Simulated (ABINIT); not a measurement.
```
Ta3Re
1.0
    0.00000     3.25370     3.25370
    3.25370     0.00000     3.25370
    3.25370     3.25370     0.00000
Ta Re
3 1
Direct
  0.25000   0.25000   0.25000
  0.75000   0.75000   0.75000
  0.50768   0.50768   0.49232
  0.00000   0.00000   0.00000
```

Method: PBEsol, norm-conserving pseudopotentials (PseudoDojo nc-sr-04 PBEsol standard) (plane waves; ABINIT).

The set-up and first iterations of an ABINIT log for Ta3Re (I4mm, 4 atoms in the cell):

```
 Symmetries : space group I4 m m (#107); Bravais tI (body-center tetrag.)

 -outvars: echo values of preprocessed input variables --------
            acell      8.6954442023E+00  8.6954442023E+00  8.6954442023E+00 Bohr
             ecut      3.60143389E+01 Hartree
           enunit           2
              ixc     -116133
         kptrlatt        4    0    0      0    4    0      0    0    4
          kptrlen      3.47817768E+01
            natom           4
            nband          27
            ngfft          48      48      48
             nkpt          13
            nstep          80
             nsym           8
           ntypat           2
           occopt           3
            rprim      0.0000000000E+00  7.0710678120E-01  7.0710678120E-01
                       7.0710678120E-01  0.0000000000E+00  7.0710678120E-01
                       7.0710678120E-01  7.0710678120E-01 -0.0000000000E+00
          spgroup         107
   [... lines left out ...]
            typat      1  1  1  2
             xred      2.5000000000E-01  2.5000000000E-01  2.5000000000E-01
                       7.5000000000E-01  7.5000000000E-01  7.5000000000E-01
                       5.0768400000E-01  5.0768400000E-01  4.9231600000E-01
                       0.0000000000E+00  0.0000000000E+00  0.0000000000E+00
            znucl       73.00000   75.00000

== DATASET  1 ==================================================================

 Real(R)+Recip(G) space primitive vectors, cartesian coordinates (Bohr,Bohr^-1):
 R(1)=  0.0000000  6.1486076  6.1486076  G(1)= -0.0813192  0.0813192  0.0813192
 R(2)=  6.1486076  0.0000000  6.1486076  G(2)=  0.0813192 -0.0813192  0.0813192
 R(3)=  6.1486076  6.1486076  0.0000000  G(3)=  0.0813192  0.0813192 -0.0813192
 Unit cell volume ucvol=  4.6490083E+02 bohr^3
 Angles (23,13,12)=  6.00000000E+01  6.00000000E+01  6.00000000E+01 degrees

 getcut: wavevector=  0.0000  0.0000  0.0000  ngfft=  48  48  48
         ecut(hartree)=     36.014   => boxcut(ratio)=   2.04337

12 -116133 3 -1 1432                          pspcod,pspxc,lmax,lloc,mmax
     nproj     2     2     2     2

12 -116133 3 -1 1362                          pspcod,pspxc,lmax,lloc,mmax
     nproj     2     2     2     2

   4.98277793E+03                                ecore*ucvol(ha*bohr**3)

_setup2: Arith. and geom. avg. npw (full set) are    4794.547    4794.544
--- !BeginCycle
solver: {iscf: 7, nstep: 80, nline: 4, wfoptalg: 0, }
tolerances: {tolvrs: 1.00E-12, }
...

     iter   Etot(hartree)      deltaE(h)  residm     vres2
 ETOT  1  -281.63668006253    -2.816E+02 1.837E-01 3.839E+02
 ETOT  2  -281.48465718254     1.520E-01 1.344E-02 3.938E+03
 ETOT  3  -282.00281535142    -5.182E-01 2.441E-03 1.748E+02
 ETOT  4  -282.02822314982    -2.541E-02 3.878E-03 1.756E+01
 ETOT  5  -282.03088993626    -2.667E-03 4.064E-04 3.779E+00
```

Question: How does the run end?

Answer: The run ended unconverged after 80 iterations. It gives no final result for the task that was set. The log goes on:

```
   [... 71 lines left out ...]
 ETOT 77  -282.03294181998    -1.311E-07 9.549E-07 9.504E-06
 ETOT 78  -282.03294195084    -1.309E-07 4.098E-07 1.490E-05
 ETOT 79  -282.03294208329    -1.325E-07 9.841E-07 1.517E-05
 ETOT 80  -282.03294221776    -1.345E-07 4.184E-07 1.148E-05

 Cartesian components of stress tensor (hartree/bohr^3)
  sigma(1 1)=  1.59747613E-04  sigma(3 2)=  0.00000000E+00
  sigma(2 2)=  1.59747613E-04  sigma(3 1)=  0.00000000E+00
  sigma(3 3)=  1.41602103E-04  sigma(2 1)=  0.00000000E+00
 scprqt:  WARNING -
  nstep=   80 was not enough SCF cycles to converge;
  potential residual=  1.148E-05 exceeds tolvrs=  1.000E-12

 ----iterations are completed or convergence reached----

 reduced coordinates (array xred) for    4 atoms
       0.250000000000      0.250000000000      0.250000000000
       0.750000000000      0.750000000000      0.750000000000
       0.507684000000      0.507684000000      0.492316000000
       0.000000000000      0.000000000000      0.000000000000
 cartesian forces (eV/Angstrom) at end:
    1      0.00000000000000     0.00000000000000     0.17772518910194
    2      0.00000000000000     0.00000000000000     0.17772518910194
    3     -0.00000000000000     0.00000000000000    -0.17053681377611
    4      0.00000000000000    -0.00000000000000    -0.18491356442776
 frms,max,avg= 1.0265164E-01 1.8491356E-01   0.000E+00  0.000E+00 -1.294E-04 e/A
 length scales=  8.695444202300  8.695444202300  8.695444202300 bohr
   [... lines left out ...]
 Fermi (or HOMO) energy (hartree) =   0.65054   Average Vxc (hartree)=  -0.49925
 Fermi (or HOMO) energy (eV) =  17.70205   Average Vxc (eV)= -13.58515
   [... lines left out ...]
internal            : -2.82032942217764E+02
'-kT*entropy'       : -1.40252638990222E-14
total_energy        : -2.82032942217764E+02
total_energy_eV     : -7.67450665185276E+03
band_energy         : -2.61204827022813E+01
...

-Cartesian components of stress tensor (GPa)         [Pressure= -4.5220E+00 GPa]
- sigma(1 1)=  4.69993626E+00  sigma(3 2)=  0.00000000E+00
- sigma(2 2)=  4.69993626E+00  sigma(3 1)=  0.00000000E+00
- sigma(3 3)=  4.16607700E+00  sigma(2 1)=  0.00000000E+00

 Calculation completed.
```

The starting cell comes from a database of computed structures (which also holds hypothetical and non-ambient phases and stackings), without a prior relaxation at this level. Its lattice was rescaled by up to half a per cent. One atom was moved a little off its site on purpose.

The run was DFT, PBEsol, plane waves, norm-conserving pseudopotentials (PseudoDojo nc-sr-04 PBEsol standard). Main settings of its input:

```
key                                       value
----------  -----------------------------------
pseudos                        [Ta.upf, Re.upf]
ecut                                     980 eV
ixc                                     -116133
occopt                                        3
tsmear                            0.00367493 Ha
ngkpt                                     4 4 4
nshiftk                                       1
shiftk                                    0 0 0
potentials  PseudoDojo nc-sr-04 PBEsol standard
nband                                        27
kptopt                                        1
nstep                                        80
```
